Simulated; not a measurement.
Start of a relaxation of (Al,In)As alloy cell Al3In5As8 (zinc blende start), prepared with a machine-learned potential:

```yaml
crystal:
  lattice:
    - [0.00046, 6.01394, 6.01416]
    - [6.01462, -0.00006, 6.01468]
    - [6.01300, 6.01284, 0.00156]
  atoms:
    - { symbol: Al, position: [0.99551, 0.00486, 0.00400] }
    - { symbol: In, position: [0.99787, 0.00318, 0.49801] }
    - { symbol: In, position: [0.99762, 0.49608, 0.00423] }
    - { symbol: In, position: [0.99947, 0.50016, 0.49901] }
    - { symbol: Al, position: [0.49971, 0.00029, 0.99850] }
    - { symbol: In, position: [0.50534, 0.00296, 0.49568] }
    - { symbol: In, position: [0.50395, 0.49652, 0.00530] }
    - { symbol: Al, position: [0.50249, 0.49755, 0.49721] }
    - { symbol: As, position: [0.13862, 0.11185, 0.11284] }
    - { symbol: As, position: [0.12112, 0.11710, 0.64451] }
    - { symbol: As, position: [0.12009, 0.64549, 0.11657] }
    - { symbol: As, position: [0.14306, 0.61920, 0.62014] }
    - { symbol: As, position: [0.63664, 0.11223, 0.11114] }
    - { symbol: As, position: [0.61305, 0.13757, 0.63702] }
    - { symbol: As, position: [0.61302, 0.63910, 0.13750] }
    - { symbol: As, position: [0.61700, 0.61882, 0.62095] }
```

Method: PBE (plane waves to 420 eV, PAW). Scalar-relativistic, without spin–orbit coupling. Its k-point mesh 4×4×4, Fermi–Dirac width 0.01 eV.

Held fixed: nothing of the cell; free forces relaxed under 0.03 eV/Å.

Problem. What does it relax into, and how much energy is released?

Solution. The energy falls by 0.058 eV, and the end has space group I-4m2.

```yaml
crystal:
  lattice:
    - [0.00006, 6.00424, 6.00428]
    - [6.01046, 0.00043, 6.00391]
    - [6.01044, 6.00384, 0.00045]
  atoms:
    - { symbol: Al, position: [0.00007, 0.00042, 0.00034] }
    - { symbol: In, position: [0.99968, 0.00080, 0.49957] }
    - { symbol: In, position: [0.99968, 0.49954, 0.00078] }
    - { symbol: In, position: [0.00023, 0.50018, 0.50012] }
    - { symbol: Al, position: [0.50027, 0.00020, 0.00015] }
    - { symbol: In, position: [0.50098, 0.00079, 0.49953] }
    - { symbol: In, position: [0.50091, 0.49956, 0.00086] }
    - { symbol: Al, position: [0.50042, 0.50002, 0.50000] }
    - { symbol: As, position: [0.13601, 0.11432, 0.11433] }
    - { symbol: As, position: [0.11977, 0.11950, 0.64196] }
    - { symbol: As, position: [0.11972, 0.64203, 0.11944] }
    - { symbol: As, position: [0.14206, 0.61959, 0.61956] }
    - { symbol: As, position: [0.63625, 0.11434, 0.11431] }
    - { symbol: As, position: [0.61447, 0.13615, 0.63587] }
    - { symbol: As, position: [0.61447, 0.63591, 0.13614] }
    - { symbol: As, position: [0.61957, 0.61958, 0.61964] }
```
